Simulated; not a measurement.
A run: Hf3N4 with a change (tensor shear ε_xy = +1.88 %); PBEsol, PAW, 420 eV (scalar-relativistic without spin-orbit coupling).

Input:

Input:
```yaml
crystal:
  lattice:
    - [-3.2630532953, 3.2630532953, 3.3255740882]
    - [3.2630532953, -3.2630532953, 3.3255740882]
    - [3.3880948811, 3.3880948811, -3.3255740882]
  atoms:
    - { symbol: Hf, position: [0.875, 0.25, 0.125] }
    - { symbol: Hf, position: [0.75, 0.375, 0.625] }
    - { symbol: Hf, position: [0.625, 0.75, 0.375] }
    - { symbol: Hf, position: [0.25, 0.125, 0.875] }
    - { symbol: Hf, position: [0.125, 0.875, 0.25] }
    - { symbol: Hf, position: [0.375, 0.625, 0.75] }
    - { symbol: N, position: [0.5, 0, 0.639447247] }
    - { symbol: N, position: [0, 0.139447247, 0.5] }
    - { symbol: N, position: [0.860552753, 0.860552753, 0.860552753] }
    - { symbol: N, position: [0.139447247, 0.5, 0] }
    - { symbol: N, position: [0, 0.639447247, 0.5] }
    - { symbol: N, position: [0.5, 0, 0.139447247] }
    - { symbol: N, position: [0.639447247, 0.5, 0] }
    - { symbol: N, position: [0.360552753, 0.360552753, 0.360552753] }
basis: { ecutwfc: 420, ecutrho_ratio: 4, xc_grid: 2, fft_grid_basis: typed }
kpoints: { mp_grid: { grid: [6, 6, 6] } }
hamiltonian:
  xc: pbesol
  dispersion: none
  pseudopotentials: { kind: paw }
scf: { occupations: { method: fermi_dirac, width: 0.05 }, convergence: { dr2_threshold: 0.0000000014 } }
relax: { f_tol: 0.005, max_steps: 50 }
output: { forces: true, stress: true }
checkpoint: { write: state.ck, write_every: 1000 }
```

Output (explanatory and most iteration lines left out):

```
Relaxation: its limit of steps is 50 (relax.max_steps)
Pseudopotential: Hf, paw, valence charge 26
Pseudopotential: N, paw, valence charge 5
Crystal: 14 atoms, lattice volume = 147.064 Å³
Basis set: ecut = 420 eV, 2869 PW (Γ), exchange–correlation on 80×80×80 points (8 copies of the dense FFT grid, shifted against one another)
Bands: 118, of which v1, the nominal top of the filled ones, is band 98 counted from 1 (97 counted from 0)
Symmetry: 4 space group operations
Space group: Fdd2 (ITA 43), of the structure as read, at distance tolerance 5.3e-5 Å
k-points: 46 of 216 (time reversal used)
Functional: x = pbesol(κ = 0.804, μ = 0.12345679012345678), c = pbesol(β = 0.046)
SCF iter   1: F=—  HF=-96639.863062 eV  |F-HF|=—  |Δ(HF+E_count)|=         —  Δρ=1.65e-2  dr2=4.01e-1  ethr=1.77e-3  ⟨swp⟩=5.0  Hψ=16390  notcnv=0  defer=89
SCF iter   2: F=—  HF=-96639.769962 eV  |F-HF|=—  |Δ(HF+E_count)|=   9.31e-2  Δρ=2.74e-3  dr2=4.28e-3  ethr=2.05e-4  ⟨swp⟩=2.0  Hψ=7634  notcnv=0  defer=671
SCF 1 converged in 10 iterations: F = -96639.770762 eV  dr2 = 4.51e-10
relax step   1: F+E_penalty+E_count = -96639.77076243 eV  Δ(F+E_penalty+E_count) = +0.000e0 eV  max|allowed force component| = 3.570e-1 eV/Å  Δτ_max = 0.0000 Å  (10 SCF iters, accepted)
Crystal: 14 atoms, lattice volume = 147.064 Å³
SCF iter   1: F=—  HF=-96639.807298 eV  |F-HF|=—  |Δ(HF+E_count)|=         —  Δρ=3.46e-3  dr2=9.56e-3  ethr=5.05e-6  ⟨swp⟩=2.0  Hψ=14054  notcnv=0  defer=674
SCF iter   2: F=—  HF=-96639.805146 eV  |F-HF|=—  |Δ(HF+E_count)|=   2.15e-3  Δρ=1.77e-3  dr2=2.23e-3  ethr=4.88e-6  ⟨swp⟩=2.0  Hψ=5934  notcnv=0  defer=674
SCF 2 converged in 8 iterations: F = -96639.804377 eV  dr2 = 1.26e-9
relax step   2: F+E_penalty+E_count = -96639.80437710 eV  Δ(F+E_penalty+E_count) = -3.361e-2 eV  max|allowed force component| = 2.432e-1 eV/Å  Δτ_max = 0.0186 Å  (8 SCF iters, accepted)
Crystal: 14 atoms, lattice volume = 147.064 Å³
SCF iter   1: F=—  HF=-96639.812098 eV  |F-HF|=—  |Δ(HF+E_count)|=         —  Δρ=3.42e-3  dr2=8.72e-3  ethr=4.30e-5  ⟨swp⟩=4.0  Hψ=10762  notcnv=0  defer=673
SCF iter   2: F=—  HF=-96639.810065 eV  |F-HF|=—  |Δ(HF+E_count)|=   2.03e-3  Δρ=1.75e-3  dr2=1.91e-3  ethr=4.45e-6  ⟨swp⟩=1.4  Hψ=6292  notcnv=0  defer=673
SCF 3 converged in 9 iterations: F = -96639.809311 eV  dr2 = 9.53e-11
relax step   3: F+E_penalty+E_count = -96639.80931055 eV  Δ(F+E_penalty+E_count) = -4.933e-3 eV  max|allowed force component| = 2.012e-1 eV/Å  Δτ_max = 0.0230 Å  (9 SCF iters, accepted)
Crystal: 14 atoms, lattice volume = 147.064 Å³
SCF iter   1: F=—  HF=-96639.816533 eV  |F-HF|=—  |Δ(HF+E_count)|=         —  Δρ=1.61e-3  dr2=2.96e-3  ethr=1.32e-5  ⟨swp⟩=2.2  Hψ=10340  notcnv=0  defer=674
SCF iter   2: F=—  HF=-96639.815942 eV  |F-HF|=—  |Δ(HF+E_count)|=   5.91e-4  Δρ=7.65e-4  dr2=4.52e-4  ethr=1.51e-6  ⟨swp⟩=2.0  Hψ=6612  notcnv=0  defer=674
SCF 4 converged in 8 iterations: F = -96639.815797 eV  dr2 = 2.87e-10
relax step   4: F+E_penalty+E_count = -96639.81579691 eV  Δ(F+E_penalty+E_count) = -6.486e-3 eV  max|allowed force component| = 1.762e-2 eV/Å  Δτ_max = 0.0095 Å  (8 SCF iters, accepted)
Crystal: 14 atoms, lattice volume = 147.064 Å³
SCF iter   1: F=—  HF=-96639.815821 eV  |F-HF|=—  |Δ(HF+E_count)|=         —  Δρ=4.05e-4  dr2=1.81e-4  ethr=1.56e-6  ⟨swp⟩=2.0  Hψ=10043  notcnv=0  defer=674
SCF iter   2: F=—  HF=-96639.815788 eV  |F-HF|=—  |Δ(HF+E_count)|=   3.30e-5  Δρ=2.36e-4  dr2=6.38e-5  ethr=9.26e-8  ⟨swp⟩=1.0  Hψ=6256  notcnv=0  defer=674
SCF 5 converged in 7 iterations: F = -96639.815767 eV  dr2 = 2.69e-10
relax step   5: F+E_penalty+E_count = -96639.81576716 eV  Δ(F+E_penalty+E_count) = +2.974e-5 eV  max|allowed force component| = 1.625e-2 eV/Å  Δτ_max = 0.0034 Å  (7 SCF iters, rejected (line search))
Crystal: 14 atoms, lattice volume = 147.064 Å³
[...]
  atom   1  Hf     0.00047659     0.00025506     0.00002225
  atom   2  Hf     0.00025506     0.00047659     0.00002225
  atom   3  Hf    -0.00047659    -0.00025506     0.00002225
  atom   4  Hf    -0.00025506    -0.00047659     0.00002225
  atom   5  Hf     0.00000000    -0.00000000    -0.00014739
  atom   6  Hf     0.00000000     0.00000000    -0.00014739
  atom   7  N     -0.00032336    -0.00037804     0.00033790
  atom   8  N     -0.00024353     0.00018945    -0.00029556
  atom   9  N      0.00032336     0.00037804     0.00033790
  atom  10  N      0.00024353    -0.00018945    -0.00029556
  atom  11  N     -0.00018945     0.00024353    -0.00029556
  atom  12  N     -0.00037804    -0.00032336     0.00033790
  atom  13  N      0.00018945    -0.00024353    -0.00029556
  atom  14  N      0.00037804     0.00032336     0.00033790
--- Stress (GPa, compression-positive) ---
        0.895455      -5.298832       0.000000
       -5.298832       0.895455      -0.000000
        0.000000      -0.000000       0.201313
  P = ⅓ Tr σ = 0.6641 GPa (6.641 kbar)
--- Relaxed structure (6 steps of the walk, 5 accepted, 0 SCFs on fresh bases) ---
  atoms:
    - { symbol: Hf, position: [0.8749481456156397, 0.2549177319579372, 0.13103126160968898] }
    - { symbol: Hf, position: [0.754917731957937, 0.3749481456156397, 0.6310312616096889] }
    - { symbol: Hf, position: [0.6238864703482481, 0.7439168840059507, 0.36896873839031097] }
    - { symbol: Hf, position: [0.24391688400595074, 0.12388647034824812, 0.8689687383903109] }
    - { symbol: Hf, position: [0.12920837019222448, 0.8792083701922243, 0.25] }
    - { symbol: Hf, position: [0.3792083701922244, 0.6292083701922244, 0.75] }
    - { symbol: N, position: [0.49687337877672627, -0.0022028194621793312, 0.6348782184899102] }
    - { symbol: N, position: [-0.002237524585733508, 0.13993954613184847, 0.5005373485268642] }
    - { symbol: N, position: [0.8629189620479103, 0.8619951602868159, 0.8651217815100896] }
    - { symbol: N, position: [0.13940219760498443, 0.4972251268874024, -0.0005373485268641287] }
    - { symbol: N, position: [-0.002774873112597609, 0.6394021976049843, 0.49946265147313573] }
    - { symbol: N, position: [0.4977971805378206, -0.00312662122327359, 0.13487821848991044] }
    - { symbol: N, position: [0.6399395461318486, 0.49776247541426666, 0.0005373485268641287] }
    - { symbol: N, position: [0.3619951602868159, 0.3629189620479103, 0.36512178151008945] }
```

Spin-orbit coupling, missing from the scalar runs, can matter with Hf. The cells carry an imposed strain or load. No phonon test of stability was made. The cell was made from Hf₃N₄ (space group I-43d, No. 220) by this change: tensor shear ε_xy = +1.88 %.
